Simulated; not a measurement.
CdF2, response to strain

The reference is CdF₂ in the fluorite structure (space group Fm-3m, No. 225; a = 5.481 Å). Axes: x, y, z lie along the cube axes.

Strains are applied to the cell and any free atomic positions relax.

The values are results of PBE, without spin-orbit coupling, not measurements.

Notes on the quantities. energy relative to the base: free energy F.

| change | energy relative to the base | smallest direct gap | band gap | shortest interatomic distance |
|---|---|---|---|---|
| base | 0 meV/atom | 3.47 eV | 2.92 eV | 2.374 Å |
| tensor shear ε_xy = +1.14 % | +0.4 meV/atom | 3.43 eV | 2.92 eV | 2.358 Å |
| tensor shear ε_xy = +0.86 % | +0.2 meV/atom | 3.44 eV | 2.92 eV | 2.361 Å |
| tensor shear ε_xy = +0.29 % | 0.0 meV/atom | 3.46 eV | 2.92 eV | 2.369 Å |
| tensor shear ε_xy = +0.57 % | +0.1 meV/atom | 3.45 eV | 2.92 eV | 2.366 Å |
| tensor shear ε_xy = +1.43 % | +0.6 meV/atom | 3.42 eV | 2.92 eV | 2.354 Å |
| tensor shear ε_xy = +2.00 % | +1.1 meV/atom | 3.40 eV | 2.93 eV | 2.347 Å |
| tensor shear ε_xy = +1.71 % | +0.8 meV/atom | 3.41 eV | 2.92 eV | 2.351 Å |

Whether these cells are dynamically stable was not tested.
